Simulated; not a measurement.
BeTe: band gap against strain

BeTe (zinc blende, F-43m, 22.707 Å³/atom at rest) under an equal strain ε in the (001) plane with the normal axis free, as in a coherent film. PBE in a plane-wave DFT program (PAW, default set), 420 eV, 10×10×10 Γ-centred mesh, Fermi-Dirac smearing 0.05 eV; ions are relaxed within the symmetry of each cell. Gaps are the smallest over the k-mesh and a band path, without spin-orbit coupling; in all rows the valence edge lies at Γ and the conduction edge at about 1.1 Å⁻¹ from Γ.

Here s stands for strain and Eg for gap.

| strain (%) | gap (eV) |
|---|---|
| -3.00 | ? |
| -1.50 | 1.87 |
| -1.00 | 1.93 |
| -0.50 | 1.98 |
| 0.00 | 2.03 |

Taking a straight line for Eg over the 4 complete rows: Means: s -0.75000, Eg 1.952. About the means, the sum of products is 0.13250 and the sum of squares of s is 1.2500; the slope is their ratio. Least squares gives Eg = 2.032 + 0.1060·s. Residuals (row less fit): -0.003, 0.004, 0.001, -0.002; standard error 0.004 (degrees of freedom: 2). Over these rows the gap moves by 11 ± 0.3 eV per unit strain.

Question: Estimate the missing Eg (s = -3.00); what did the run itself give?

Answer: Eg = 2.032 + 0.1060 × (-3.0) = 1.714 eV. The calculation gives 1.71 eV, which the fit meets to the printed digits. The row lies outside the fitted rows, so this is an extrapolation. The fitted rows scatter only by rounding.

Spin-orbit coupling is left out, which can shift this property for BeTe. Rows are the converged runs of the series near zero and its far end; series whose fitted rows scatter by over a few per cent of the range, as at a crossing or softening among them, aren't shown in this form. Most that stay on the fit to the last digits aren't either.
